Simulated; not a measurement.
The parent structure is WS2 in the 2H-MoS2 type structure (space group P6_3/mmc, No. 194; a = 3.115 Å, c = 11.773 Å; layered, stacked along the Cartesian z axis).

The change: a hydrostatic pressure of 1.8 GPa.

Levels (PAW): PBEsol-D3(BJ) (420 eV, no SOC); r2SCAN (500 eV, no SOC); HSE06 (420 eV, no spin-orbit coupling).

At the geometry relaxed with PBEsol-D3(BJ), these levels gave the following band gaps, in shuffled order: (a) 1.08 eV, (b) 0.71 eV, (c) 0.55 eV.

Q: Match each gap to its level.

A: (a) HSE06; (b) r2SCAN; (c) PBEsol-D3(BJ).

Single points use the geometry relaxed with PBEsol-D3(BJ). HSE06 gaps are upper bounds (no full band path). With W present, leaving out spin-orbit coupling can change the band edges. Load acts through the strain it causes; cell and atoms are relaxed under it. Stability against distortions was not tested.
